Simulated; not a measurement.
The parent structure is CoSi (space group P2_13, No. 198; a = 4.4311 Å; non-magnetic). Axes: x, y, z lie along the cube axes.

Structures relaxed with PBE, PAW, 420 eV (no spin-orbit coupling), earlier PAW set.

Base:

Simulated powder pattern, Mo Kα, λ = 0.71073 Å (kinematic, ideal powder, no thermal factors, no anomalous dispersion; the 14 strongest lines at most, above 2 %, up to 2θ = 40°):

| 2θ (°) | I/Imax (%) | hkl |
|---|---|---|
| 13.02 | 18 | (110) |
| 15.97 | 15 | (111) |
| 18.46 | 9.2 | (200) |
| 20.66 | 100 | (210) |
| 22.66 | 49 | (211) |
| 27.84 | 6.4 | (221) |
| 29.38 | 3.5 | (301) |
| 30.85 | 11 | (311) |
| 32.26 | 3.2 | (222) |
| 33.61 | 6.1 | (302) |
| 34.92 | 32 | (312) |
| 37.42 | 7.4 | (400) |
| 38.62 | 4.5 | (410) |
| 39.78 | 4.1 | (411) |

Modification: uniaxial strain ε_zz = +2.59 %, all other strain components held at zero, atoms relaxed at fixed cell.

Predict the new powder pattern.


Simulated powder pattern, Mo Kα, λ = 0.71073 Å (kinematic, ideal powder, no thermal factors, no anomalous dispersion; the 14 strongest lines at most, above 2 %, up to 2θ = 40°):

```json
[
 {"2θ (°)": "12.86", "d (Å)": "3.173", "I/Imax (%)": "36", "hkl": "(011)"},
 {"2θ (°)": "13.02", "d (Å)": "3.133", "I/Imax (%)": "18", "hkl": "(110)"},
 {"2θ (°)": "15.84", "d (Å)": "2.580", "I/Imax (%)": "42", "hkl": "(111)"},
 {"2θ (°)": "18.46", "d (Å)": "2.216", "I/Imax (%)": "16", "hkl": "(200)"},
 {"2θ (°)": "20.24", "d (Å)": "2.022", "I/Imax (%)": "100", "hkl": "(102)"},
 {"2θ (°)": "20.56", "d (Å)": "1.992", "I/Imax (%)": "96", "hkl": "(021)"},
 {"2θ (°)": "20.66", "d (Å)": "1.982", "I/Imax (%)": "93", "hkl": "(210)"},
 {"2θ (°)": "22.27", "d (Å)": "1.840", "I/Imax (%)": "48", "hkl": "(112)"},
 {"2θ (°)": "22.56", "d (Å)": "1.817", "I/Imax (%)": "94", "hkl": "(211)"},
 {"2θ (°)": "30.78", "d (Å)": "1.339", "I/Imax (%)": "21", "hkl": "(311)"},
 {"2θ (°)": "34.34", "d (Å)": "1.204", "I/Imax (%)": "31", "hkl": "(123)"},
 {"2θ (°)": "34.67", "d (Å)": "1.193", "I/Imax (%)": "30", "hkl": "(312)"},
 {"2θ (°)": "34.86", "d (Å)": "1.186", "I/Imax (%)": "29", "hkl": "(231)"},
 {"2θ (°)": "37.42", "d (Å)": "1.108", "I/Imax (%)": "14", "hkl": "(040)"}
]
```

The indices refer to the base's conventional cell; one index is shown for lines that coincide. The space group is now P2_12_12_1 (No. 19).

Whether these cells are dynamically stable was not tested. Seeded moments were not kept for the base. The final runs are not spin-polarised.
